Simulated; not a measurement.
## fcc Cu (0 0 1) on germanium (0 0 1) (film strained to the substrate, faces as cut)

A periodic stack without vacuum, fcc Cu (0 0 1) on germanium (0 0 1) (film strained to the substrate, faces as cut): substrate slab Ge24, film Cu30, surface cells [[0, -1], [2, 1]] and [[-3, -1], [-1, -2]], film strained by +0.4 and +0.4 %, faces Ge/Ge and Cu/Cu as cut (like faces can put a slab off its formula).

The start was prepared with a machine-learned potential, and the result is one local minimum, with the in-plane cell held and forces under 0.04 eV/Å; the film can end far from its bulk form.

All values below come from PBE (plane waves to 420 eV, PAW). Spin–orbit coupling is left out; the runs are not spin-polarised; PBE gaps are too small against experiment. Its k-point mesh 5×5×1, Fermi–Dirac width 0.05 eV.

* **interface area**: 33.2 Å²
* **period**: 28.56 Å
* **gaps between the outermost planes at the two interfaces**: 1.74 and 1.73 Å
* **Cu–Ge contacts across the interfaces within 1.22 times the sum of covalent radii**: 15, mean 2.62 Å

```
Cu5Ge4
1.0
    5.75861    -0.00120     0.12786
   -0.00193     5.75833     0.13904
    2.07378     0.67812    28.63387
Ge Cu
24 30
Direct
  0.04911   0.09776   0.07739
  0.54730   0.59020   0.08048
  0.24821   0.44455   0.02908
  0.89406   0.76847   0.03164
  0.50200   0.06829   0.18371
  0.00336   0.57431   0.17737
  0.76775   0.31850   0.13050
  0.28511   0.84870   0.12958
  0.95706   0.04960   0.28132
  0.45348   0.54473   0.28176
  0.22457   0.31540   0.23038
  0.73343   0.80291   0.23164
  0.41296   0.01794   0.38331
  0.90363   0.52937   0.38180
  0.68043   0.28266   0.33213
  0.18382   0.78840   0.33192
  0.87106   0.01249   0.48291
  0.35087   0.48565   0.48416
  0.13510   0.26527   0.42991
  0.63423   0.75769   0.43614
  0.39323   0.89117   0.58497
  0.74405   0.55844   0.58128
  0.58876   0.23395   0.53536
  0.09067   0.74428   0.53392
  0.91761   0.04542   0.71240
  0.51675   0.24751   0.71278
  0.72290   0.64941   0.71266
  0.31602   0.84528   0.71245
  0.12301   0.44605   0.71164
  0.04637   0.76092   0.64599
  0.65161   0.96618   0.65031
  0.85275   0.35781   0.65154
  0.44756   0.56090   0.64969
  0.24687   0.15713   0.64910
  0.85632   0.01716   0.83845
  0.45967   0.21910   0.83822
  0.65776   0.61956   0.83833
  0.25665   0.81797   0.83874
  0.06062   0.41724   0.83835
  0.98938   0.73089   0.77553
  0.58631   0.93332   0.77555
  0.79048   0.33364   0.77535
  0.39021   0.53296   0.77515
  0.18718   0.13146   0.77569
  0.79448   0.99212   0.96262
  0.40011   0.19266   0.96433
  0.59899   0.58940   0.96846
  0.20073   0.78968   0.96408
  0.99434   0.38595   0.96341
  0.92384   0.70172   0.90116
  0.52422   0.90418   0.90220
  0.72937   0.30487   0.90155
  0.33146   0.50554   0.90135
  0.12949   0.10326   0.90114
```
